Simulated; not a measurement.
Density of states of Al2O3 (R-3c, 10 atoms in the cell).

```xyz
10
Lattice="2.3578 1.3613 4.2908 -2.3578 1.3613 4.2908 0.0000 -2.7226 4.2908" Properties=species:S:1:pos:R:3 pbc="T T T"
Al     0.0000     0.0000     1.9038
Al     0.0000     0.0000    10.9685
Al     0.0000     0.0000     4.5323
Al     0.0000     0.0000     8.3400
O      0.9142     1.3613     7.5088
O     -0.9142    -1.3613     5.3635
O     -1.6360     0.1111     7.5088
O      1.6360    -0.1111     5.3635
O      0.7218    -1.4723     7.5088
O     -0.7218     1.4723     5.3635
```

Level of theory: PBE, PAW files (plane waves).

SCF settings: basis.ecutwfc = 30.9 Ry; kpoints.mp_grid.grid = 5 5 5; kpoints.mp_grid.shift = 0.5 0.5 0.5; hamiltonian.xc = pbe; hamiltonian.pseudopotentials = {kind: paw} (the program's default PAW files); scf.occupations.method = fixed. Keys of the DOS step: output.dos.nscf_kmesh.grid = 8 8 8; output.dos.method = {smearing: {sigma: 0.3}} eV.

The starting cell comes from a database of computed structures (which also holds hypothetical and non-ambient phases and stackings), without a prior relaxation at this level. Its lattice was rescaled by a random factor within 2.5 % of one.

Total DOS (both spins), as means of the tabulated values in each energy bin; the zero is the program's Fermi level or highest filled level, and the curve is cut to this window:

```
E (eV) | states/eV/cell
    -7.88 |  0.00
    -7.62 |  0.00
    -7.38 |  0.02
    -7.12 | # 0.17
    -6.88 | ## 0.73
    -6.62 | ###### 1.93
    -6.38 | ############ 3.62
    -6.12 | ################ 4.79
    -5.88 | ################ 4.79
    -5.62 | ############# 4.03
    -5.38 | ############# 3.80
    -5.12 | ############## 4.16
    -4.88 | ############# 3.93
    -4.62 | ############ 3.66
    -4.38 | ############## 4.30
    -4.12 | ################ 4.86
    -3.88 | ############## 4.16
    -3.62 | ############ 3.54
    -3.38 | ############ 3.68
    -3.12 | ############# 3.78
    -2.88 | ############# 3.94
    -2.62 | ################# 5.21
    -2.38 | ###################### 6.44
    -2.12 | ###################### 6.60
    -1.88 | ######################## 7.03
    -1.62 | ########################### 8.17
    -1.38 | ############################## 8.96
    -1.12 | ############################ 8.35
    -0.88 | ########################### 8.01
    -0.62 | ########################### 8.19
    -0.38 | ######################### 7.33
    -0.12 | ############### 4.36
     0.12 | #### 1.29
     0.38 | # 0.16
     0.62 |  0.01
     0.88 |  0.00
     1.12 |  0.00
     1.38 |  0.00
     1.62 |  0.00
     1.88 |  0.00
     2.12 |  0.00
     2.38 |  0.00
     2.62 |  0.00
     2.88 |  0.00
     3.12 |  0.00
     3.38 |  0.00
     3.62 |  0.00
     3.88 |  0.00
     4.12 |  0.00
     4.38 |  0.00
     4.62 |  0.00
     4.88 |  0.00
     5.12 |  0.00
     5.38 |  0.00
     5.62 |  0.00
     5.88 |  0.00
```

The gap on the SCF mesh is 6.82 eV. This half-shifted mesh leaves out Γ, where the conduction band has its minimum, so the true PBE gap of this cell is smaller.

Keys are those of the program.
